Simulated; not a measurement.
**Worked example: self-consistent single point of Mn₃GaC (P4mm, 5 atoms in the cell) in the unnamed code**

Method of the run: PBEsol, default PAW files made with PBE (plane waves; the unnamed code).

The input file:

Unnamed-code input:
```yaml
# Mn3GaC
crystal:
  lattice:
    - [3.964810, 0.000000, 0.000000]
    - [0.000000, 3.964810, 0.000000]
    - [0.000000, 0.000000, 3.964810]
  atoms:
    - { symbol: Mn, position: [0.012611, 0.500000, 0.500000], spin: 4.0 }
    - { symbol: Mn, position: [0.500000, 0.000000, 0.500000], spin: 4.0 }
    - { symbol: Mn, position: [0.500000, 0.500000, 0.000000], spin: 4.0 }
    - { symbol: Ga, position: [0.000000, 0.000000, 0.000000] }
    - { symbol: C, position: [0.500000, 0.500000, 0.500000] }
basis:
  ecutwfc: 420.0
kpoints:
  mp_grid: { grid: [7, 7, 7] }
hamiltonian:
  xc: pbesol
  pseudopotentials: { kind: paw }
magnetization:
  spin_polarized: true
scf:
  occupations: { method: gaussian, width: 0.1 }
output:
  forces: true
  eigenvalues: true
  stress: true
```

Output, abridged:

```
WARN dft: RAYON_NUM_THREADS=1 ignored (pool sized by the plan → 1); use --threads N
Pseudopotentials: kind: paw
Pseudopotential: Mn, paw, valence charge 15
Pseudopotential: Ga, paw, valence charge 13
Pseudopotential: C, paw, valence charge 4
Crystal: 5 atoms, lattice volume = 62.326 Å³
Basis set: ecut = 420 eV, 1213 PW (Γ), exchange–correlation on 54×54×54 points (8 copies of the dense FFT grid, shifted against one another)
Bands: 45, of which v1, the nominal top of the filled ones, is band 31 counted from 1 (30 counted from 0)
Symmetry: 8 space group operations
Space group: P4mm (ITA 99), of the structure as read, at distance tolerance 4.0e-5 Å
Magnetic group: BNS 99.163 (UNI 823), of the structure as read, at distance tolerance 4.0e-5 Å
k-points: 40 of 343 (time reversal used)
PAW frozen core: Mn, regenerated for the run's functional, and the local potential with it
PAW frozen core: Ga, regenerated for the run's functional, and the local potential with it
PAW frozen core: C, regenerated for the run's functional, and the local potential with it
Initial density: superposition of atomic densities (chi_scale 0.1, normalization cell, long waves kept (reshape's long-wave potential 0.01 eV rms))
Starting moments: Σ|m| = 12 μB on 3 of 5 sites
Initial wavefunctions: pseudopotential atomic-orbital guess
Eigensolver: davidson
Functional: x = pbesol(κ = 0.804, μ = 0.12345679012345678), c = pbesol(β = 0.046)
SCF iter   1: F=—  HF=-15596.968940 eV  |F-HF|=—  |Δ(HF+E_count)|=         —  Δρ=1.34e-1 (↑1.34e-1 ↓8.70e-2)  dr2=5.30e0  dr2_m=6.35e0  M=7.091 μB ∫|m|=7.687 μB  β_m=0.30  ethr=3.10e-3  ⟨swp⟩=5.6  Hψ=11852  notcnv=0  defer=14
Mixer restart at iter 1: flushing history
all-band conjugate gradients solve this SCF's bands
preconditioner: auto → Kerker (q_TF=auto, 2.726 Å⁻¹)
spin=Collinear: Kerker preconditioning applied to the charge; magnetization (m = ρ↑ − ρ↓) channel mixes plain (no charge-response kernel on spin).
SCF iter   2: F=—  HF=-15594.600089 eV  |F-HF|=—  |Δ(HF+E_count)|=         —  Δρ=4.54e-2 (↑4.20e-2 ↓4.54e-2)  dr2=1.45e0  dr2_m=8.91e-1  M=8.277 μB ∫|m|=8.931 μB  β_m=0.30  ethr=3.10e-3  ⟨swp⟩=2.3  Hψ=5217  notcnv=0  defer=368
Mixer restart at iter 2: flushing history
   [... lines left out ...]
SCF iter  12: F=—  HF=-15596.231302 eV  |F-HF|=—  |Δ(HF+E_count)|=   8.57e-6  Δρ=5.89e-5 (↑5.89e-5 ↓3.89e-5)  dr2=3.34e-6  dr2_m=2.14e-7  M=6.145 μB ∫|m|=7.015 μB  β_m=0.76  ethr=3.68e-8  ⟨swp⟩=2.0  Hψ=5103  notcnv=0  defer=376
SCF iter  13: F=—  HF=-15596.231303 eV  |F-HF|=—  |Δ(HF+E_count)|=   7.92e-7  Δρ=1.54e-5 (↑1.54e-5 ↓1.36e-5)  dr2=3.98e-7  dr2_m=1.05e-8  M=6.145 μB ∫|m|=7.015 μB  β_m=0.75  ethr=5.38e-9  ⟨swp⟩=2.0  Hψ=5302  notcnv=0  defer=376
SCF iter  14: F=—  HF=-15596.231303 eV  |F-HF|=—  |Δ(HF+E_count)|=   4.53e-8  Δρ=5.43e-6 (↑5.43e-6 ↓4.60e-6)  dr2=5.68e-8  dr2_m=4.37e-9  M=6.145 μB ∫|m|=7.015 μB  β_m=0.87  ethr=6.42e-10  ⟨swp⟩=2.0  Hψ=5111  notcnv=0  defer=376
SCF iter  15: F=-15596.231303 eV  HF=-15596.231303 eV  |F-HF|=2.75e-8  |Δ(HF+E_count)|=   5.30e-9  Δρ=5.27e-6 (↑5.27e-6 ↓2.67e-6)  dr2=3.17e-8  dr2_m=1.09e-9  M=6.145 μB ∫|m|=7.015 μB  ethr=9.16e-11  ⟨swp⟩=7.9  Hψ=14188  notcnv=0
SCF 1 converged in 15 iterations: F = -15596.231303 eV  dr2 = 3.17e-8
WARN: an SCF from ferrimagnetic starting moments (4.00, -4.00, 4.00, 0.00, 0.00 Bohr magnetons, atom by atom) was not made, by what the run has read of turns …
SCF converged after 15 iterations
Magnetization: 6.1450 μB (34.0725 up, 27.9275 down)
Absolute magnetization: 7.0041 μB (∫|ρ↑−ρ↓|, with the PAW one-centre terms)
Spin contamination: 0.1418 ħ² per cell (⟨S²⟩ above its minimum at these occupations)
Per-site moments (μB) at R_I (Å): [(1.8671268230491715, 0.7971169721996251), (1.9154061262476696, 0.8177420625), (1.9154061262476676, 0.8177420625), (-0.13650118162626634, 1.1564619153104472), (-0.17746277691015636, 0.7971169721996251)]
Free energy (F): -15596.231303 eV
Harris-Foulkes:  -15596.231303 eV  (|F-HF|=2.75e-8)
Internal energy: -15596.204804 eV  (E = F + TS)
E sigma→0 (E₀):  -15596.218054 eV
Entropy (-TS):   -0.026499 eV (-5.300 meV/atom)
Fermi energy:    14.496187 eV
--- Per-component energies (eV) ---
  E_band       = -682.406773
  E_kinetic    = 1118.829367
  E_local      = -7437.731456  (includes V_loc(G=0)·N_el)
  E_nonlocal   = 1181.852596
  E_hartree    = 3160.052086
  E_xc         = -454.180217
  E_vxc        = -551.952194  (∫ρ·V_xc dr)
  E_paw        = -5856.989654  (= ΣΔE_a)
  E_vpaw       = -1313.493052  (= ΣTr[D̂ρ^β])
  E_aug_tail   = -0.000116  (compensation charges beyond the density's cutoff)
  E_ewald      = -7309.430441
   [... lines left out ...]
--- Stress (GPa, compression-positive) ---
      -20.995315      -0.000000       0.000000
       -0.000000     -21.080706       0.000000
        0.000000       0.000000     -21.080706
  P = ⅓ Tr σ = -21.0522 GPa (-210.522 kbar)
  The stress holds the Pulay correction. Without it, at fixed plane waves, as pw.x and ABINIT print it: P = -21.1725 GPa
--- Band table (eV; the first three rows and the last of 80) ---
  k-point 0 ↑: bands = ["-65.5740", "-65.5427", "-65.5330", "-34.5164", "-34.5156", "-34.5156", "-34.4322", "-34.4251", "-34.4251", "-34.3553", "-34.3553", "-34.3542", "-0.2601", "-0.2600", "-0.2484", "-0.2484", "-0.2480", "1.4717", "6.2898", [...]
  k-point 1 ↑: bands = ["-65.5724", "-65.5439", "-65.5334", "-34.5122", "-34.5109", "-34.5082", "-34.4339", "-34.4271", "-34.4250", "-34.3638", "-34.3580", "-34.3567", "-0.2585", "-0.2537", "-0.2481", "-0.2480", "-0.2476", "1.6057", "6.3785", [...]
  k-point 2 ↑: bands = ["-65.5681", "-65.5475", "-65.5340", "-34.5011", "-34.4985", "-34.4880", "-34.4385", "-34.4333", "-34.4248", "-34.3854", "-34.3642", "-34.3638", "-0.2550", "-0.2475", "-0.2472", "-0.2467", "-0.2395", "1.9487", "6.5249", [...]
  k-point 39 ↓: bands = ["-63.2222", "-63.2106", "-63.2094", "-32.6281", "-32.3909", "-32.3806", "-32.0570", "-32.0563", "-32.0501", "-31.9220", "-31.9214", "-31.9165", "-0.2924", "-0.2918", "-0.2916", "-0.2426", "-0.2424", "3.7527", "8.1771", [...]
```

The run converged in 15 iterations.

The starting cell comes from a database of computed structures (which also holds hypothetical and non-ambient phases and stackings), without a prior relaxation at this level. Its lattice was rescaled by up to half a per cent. One atom was moved a little off its site on purpose. The magnetic order is the one reached from the typed start; others were not searched systematically. The program warned that, by what it read of turns of the moments, another magnetic order lies lower. With a pressure of about -21 GPa the cell is away from its equilibrium volume at this level. The unnamed code's pressure includes its estimate of the finite-basis (Pulay) stress.

Cost on one core of a shared machine: roughly 40 s.
